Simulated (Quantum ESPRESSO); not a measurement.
A self-consistent single point of a sheet of W2C (3 atoms in the cell) with Quantum ESPRESSO.

Method of the run: rev-vdW-DF2, SSSP 1.1.2 efficiency (PBE) pseudopotentials (plane waves; Quantum ESPRESSO 7.5).

```yaml
crystal:
  lattice:
    - [3.05347, 0.00000, 0.00000]
    - [-1.52674, 2.64439, 0.00000]
    - [0.00000, 0.00000, 16.54135]
  atoms:
    - { symbol: C, position: [0.00000, 0.00000, 0.50000] }
    - { symbol: W, position: [0.33333, 0.66667, 0.57682] }
    - { symbol: W, position: [0.66667, 0.33333, 0.42318] }
```

Reference input (self-consistent single point, DFT, PBE, plane waves, SSSP 1.1.2 efficiency (PBE) pseudopotentials): ecutwfc = 45 Ry; ecutrho = 360 Ry; occupations = smearing; smearing = cold; degauss = 0.0147 Ry; potentials = {C: C.pbe-n-kjpaw_psl.1.0.0.UPF, W: W_pbe_v1.2.uspp.F.UPF}; K_POINTS = automatic 12 12 1 0 0 0; conv_thr = 1e-10 Ry; mixing_beta = 0.3. This run's input differs from it in these lines:

```diff
@@ -17,2 +17,3 @@
  degauss = 0.0147
+ input_dft = 'vdw-df2-b86r'
 /
```

Output (repeated stretches shortened):

```
     Self-consistent Calculation

     iteration #  1     ecut=    45.00 Ry     beta= 0.30

     negative rho (up, down):  1.307E-01 0.000E+00

     total energy              =    -336.30629376 Ry
     estimated scf accuracy    <       0.81441766 Ry

     iteration #  2     ecut=    45.00 Ry     beta= 0.30

     negative rho (up, down):  1.322E-01 0.000E+00

     total energy              =    -336.46256588 Ry
     estimated scf accuracy    <       0.11974410 Ry

     iteration #  3     ecut=    45.00 Ry     beta= 0.30

     negative rho (up, down):  1.341E-01 0.000E+00

     total energy              =    -336.47953112 Ry
     estimated scf accuracy    <       0.01230974 Ry

   [... 10 blocks of this kind left out ...]

     iteration # 14     ecut=    45.00 Ry     beta= 0.30

     negative rho (up, down):  1.375E-01 0.000E+00

     total energy              =    -336.48092442 Ry
     estimated scf accuracy    <          1.6E-09 Ry

     iteration # 15     ecut=    45.00 Ry     beta= 0.30

     negative rho (up, down):  1.375E-01 0.000E+00
     End of self-consistent calculation

     the Fermi energy is     2.2613 ev

!    total energy              =    -336.48092441 Ry
     estimated scf accuracy    <          2.3E-11 Ry
     smearing contrib. (-TS)   =       0.00202432 Ry
     internal energy E=F+TS    =    -336.48294873 Ry

     convergence has been achieved in  15 iterations

     negative rho (up, down):  1.375E-01 0.000E+00

     Forces acting on atoms (cartesian axes, Ry/au):

     atom    1 type  1   force =    -0.00000000    0.00000000    0.00000000
     atom    2 type  2   force =     0.00000000    0.00000000   -0.07213790
     atom    3 type  2   force =     0.00000000    0.00000000    0.07213790

     Total force =     0.102018     Total SCF correction =     0.000026

     negative rho (up, down):  1.375E-01 0.000E+00
          total   stress  (Ry/bohr**3)                   (kbar)     P=      -90.50
  -0.00071332  -0.00000000   0.00000000         -104.93       -0.00        0.00
  -0.00000000  -0.00071332   0.00000000           -0.00     -104.93        0.00
   0.00000000   0.00000000  -0.00041905            0.00        0.00      -61.64

   JOB DONE.
```

The run converged in 15 iterations. Against the reference run the largest force goes from 1.798 to 1.855 eV/Å.

The starting cell was generated: these elements placed on a structure prototype, without a prior relaxation; it need not be a known phase or ordering of this composition. Its lattice was rescaled in the plane by a random factor within 2.5 % of one. Spin polarisation is off. Forces in this geometry exceed 1 eV/Å.

Cost on one core of a shared machine: roughly 2 min.
